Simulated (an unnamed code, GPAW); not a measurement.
# The unnamed code against GPAW: the two-point bulk modulus of contact and wiring metals

PBE single points on the same cell and mesh in two programs: GPAW (plane waves, GPAW PAW datasets PBE (gpaw-data 1.0.1)) and the unnamed code (plane waves, default PAW files), each at the cutoffs shown, which weren't converged row by row, so neither column is a reference. The number in brackets is the space group.

Here x stands for two-point bulk modulus, GPAW and y for two-point bulk modulus, the unnamed code.

```
crystal      two-point bulk modulus, GPAW (GPa)  two-point bulk modulus, the unnamed code (GPa)  cell as run (Å³/atom)    k mesh           cutoffs  valence electrons
-----------  ----------------------------------  ------------------------------------  ---------------------  --------  ----------------  -----------------
Ag (225)                                  120.2                                 120.8                  17.50     9×9×9  550 eV / default            17 / 19
Cu3Au (221)                               165.8                                 158.8                  13.65     9×9×9  850 eV / default            44 / 76
Cu (225)                                  181.4                                     ?                  11.76  21×21×21  800 eV / default            11 / 19
Ir (225)                                  301.9                                 307.4                  15.30  12×12×12  550 eV / default            15 / 17
Mo (229)                                  302.0                                 306.3                  15.63  10×10×10  600 eV / default            14 / 14
Rh (225)                                  344.9                                 337.2                  13.72  15×15×15  600 eV / default            15 / 17
W (229)                                   470.2                                 470.3                  14.78  12×12×12  550 eV / default            14 / 14
```

Taking a straight line for y over the 6 complete rows: With u = x - 284, the rows have u = -163.80, -118.20, 17.90, 18.00, 60.90, 186.20. Means: u 0.16667, y 283.47. About the means, the sum of products is 80281 and the sum of squares of u is 79825; the slope is their ratio. Least squares gives y = 283.30 + 1.00570·u. Residuals (row less fit): 2.23, -5.63, 6.10, 4.90, -7.35, -0.26; standard error 6.16 (degrees of freedom: 4). Full agreement would be y = x; this line has slope 1.006 and stands -0.7 GPa from it at x = 284.0.

Q: What does the fit predict for y at x = 181.4, and how far is the calculated value from it?

A: u = -102.60, so y = 283.30 + 1.00570 × (-102.60) = 180.1 GPa. The calculation gives 177.0 GPa, 3.1 GPa below the prediction (0.9 % of the range of y in the table). The row lies between fitted rows. From the scatter of the fitted rows alone, a prediction at this place has a standard error of 7.02 GPa, so the miss is 0.4 times that.

Copying x would have missed this row by 4.4. The cells are not relaxed at this level: typed lattice constants and structures from a database of calculations, some with the lattice rescaled by up to 2.5 %. The modulus is -ΔP/Δln V between the cell and a copy with its lattice scaled by 0.98 at fixed fractional positions; it lies above the value at zero pressure where the cells are compressed, and below it where they are stretched, as for Ir (pressure near -17 GPa in the cell as run). So the table doesn't rank the metals by their stiffness at equilibrium. The unnamed code's pressure is taken without its correction for the finite basis. For Ag, Cu3Au, Cu, Ir and Rh the two columns treat unlike numbers of electrons as valence, which can move such rows off the line. The rows, and the inner row withheld, were drawn at random from non-magnetic crystals of this class with sound runs on fine meshes; tables whose line scatters by over 5 % of the range, or whose columns agree throughout, aren't shown.
